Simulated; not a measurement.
Start of a relaxation of (Ni,Pt)Ge alloy cell NiPtGe2 (MnP type start), prepared with a machine-learned potential:

```
CELL_PARAMETERS angstrom
     -5.35302     3.77246    -0.02766
      5.36032     3.78280    -0.01605
     -0.00814    -3.74106    -6.18257
ATOMIC_POSITIONS crystal
  Ge 0.68646 0.46954 0.42694
  Ge 0.19222 0.98689 0.41335
  Ge 0.81962 0.04337 0.59761
  Ge 0.32054 0.52215 0.60983
  Ge 0.72212 0.43933 0.89339
  Ge 0.19120 0.94242 0.90162
  Ge 0.80491 0.05612 0.08372
  Ge 0.26396 0.54297 0.07339
  Pt 0.49909 0.01198 0.25954
  Pt 0.02229 0.51620 0.29782
  Ni 0.00149 0.49902 0.72890
  Pt 0.48979 0.98509 0.72991
  Ni 0.75816 0.74818 0.76715
  Ni 0.25449 0.25613 0.77477
  Pt 0.72728 0.72806 0.21767
  Ni 0.24639 0.25255 0.22439
```

Calculation: r2SCAN (plane waves to 500 eV, PAW). Spin–orbit coupling is left out; the runs are not spin-polarised. Its k-point mesh 6×6×6, Fermi–Dirac width 0.05 eV.

Held fixed: nothing of the cell; free forces relaxed under 0.03 eV/Å.

Q: What does it relax into, and how much energy is released?

A: The energy falls by 0.676 eV, and the end has space group P1.

```
CELL_PARAMETERS angstrom
     -5.50720     3.58542    -0.00443
      5.51009     3.58869    -0.00348
     -0.00007    -3.58077    -6.03392
ATOMIC_POSITIONS crystal
  Ge 0.67640 0.49122 0.43039
  Ge 0.17727 0.00445 0.41734
  Ge 0.83647 0.02373 0.60183
  Ge 0.32936 0.50431 0.59204
  Ge 0.74041 0.43073 0.89972
  Ge 0.21742 0.92678 0.91212
  Ge 0.76952 0.06731 0.08042
  Ge 0.24977 0.55940 0.06672
  Pt 0.52711 0.03186 0.30593
  Pt 0.03145 0.52289 0.30993
  Ni 0.98177 0.47909 0.69873
  Pt 0.47026 0.97042 0.70041
  Ni 0.77717 0.77236 0.80123
  Ni 0.27644 0.27532 0.80407
  Pt 0.71393 0.71186 0.18758
  Ni 0.22524 0.22827 0.19155
```
